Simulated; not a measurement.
The starting structures come from a database of crystals and need not be the phases stable at ambient conditions.

 Where the default PAW files enter, the runs use the earlier of the program's two default sets.

The decay constant κ of evanescent states in the gap governs leakage through a thin film.

```yaml
crystal:
  lattice:
    - [5.82327, 0.00000, 0.00000]
    - [0.00000, 5.95006, 0.00000]
    - [0.00000, 2.97503, 6.93359]
  atoms:
    - { symbol: Sr, position: [0.75000, 0.90708, 0.18584] }
    - { symbol: Sr, position: [0.25000, 0.09292, 0.81416] }
    - { symbol: Bi, position: [0.75000, 0.57291, 0.85418] }
    - { symbol: Bi, position: [0.25000, 0.42709, 0.14582] }
    - { symbol: I, position: [0.75000, 0.24490, 0.51020] }
    - { symbol: I, position: [0.25000, 0.75510, 0.48980] }
    - { symbol: O, position: [0.50000, 0.73273, 0.00000] }
    - { symbol: O, position: [0.50000, 0.26727, 0.00000] }
    - { symbol: O, position: [0.00000, 0.26727, 0.00000] }
    - { symbol: O, position: [0.00000, 0.73273, 0.00000] }
```

Space group of this cell: Cmcm. The cell is taken as given; by r2SCAN its mean pressure is -2.1 GPa.

Transport runs along the normal of the first two printed cell vectors.

No gap correction and no spin-orbit coupling; mid-gap values are interpolated between computed energies.

Q: Give the band gap and the smallest decay constant κ at mid-gap that r2SCAN yields.

A: Gap 3.34 eV on a 6×6×6 mesh; κ = 0.374 1/Å, at (0.000, 0.333) of the in-plane reciprocal vectors. At the zone centre, at the nearest computed energy, the slowest state has κ = 0.39 1/Å.
